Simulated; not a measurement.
Base system: ZrSe2 in the CdI2 type structure (space group P-3m1, No. 164; a = 3.660 Å, c = 5.841 Å; layered, stacked along the Cartesian z axis; relaxed with 0.1 eV smearing). Axes: x lies along a and z along c of the hexagonal cell.

Structures relaxed with PBEsol-D3(BJ) (PAW, no SOC).

Base:

Simulated powder pattern, Cu Kα, λ = 1.54184 Å (kinematic, ideal powder, no thermal factors, no anomalous dispersion; the 8 strongest lines at most, above 2 %, up to 2θ = 90°):

```csv
2θ (°),I/Imax (%),hkl
15.17,16,(001)
32.13,100,(011)
42.07,48,(102)
49.83,31,(110)
55.38,13,(103)
60.53,16,(201)
67.21,12,(022)
82.13,13,(121)
```

One thing is altered: strain tensor (xx, yy, zz, yz, xz, xy) = (+0.66, +1.14, +1.14, +0.70, −0.21, +0.24) %; the atoms relax in the strained cell.

After the change:

Simulated powder pattern, Cu Kα, λ = 1.54184 Å (kinematic, ideal powder, no thermal factors, no anomalous dispersion; the 8 strongest lines at most, above 2 %, up to 2θ = 90°):

```tsv
2θ (°)	I/Imax (%)	hkl
15.00	57	(001)
31.57	99	(011)
31.84	100	(1 0 -1)
32.04	100	(1 -1 1)
41.46	33	(-1 1 2)
41.54	34	(102)
41.87	36	(0 1 -2)
49.19	32	(110)
```

The indices refer to the base's conventional cell; one index is shown for lines that coincide. The space group is now P-1 (No. 2).

Stability against distortions was not tested. All final runs are without spin polarisation.
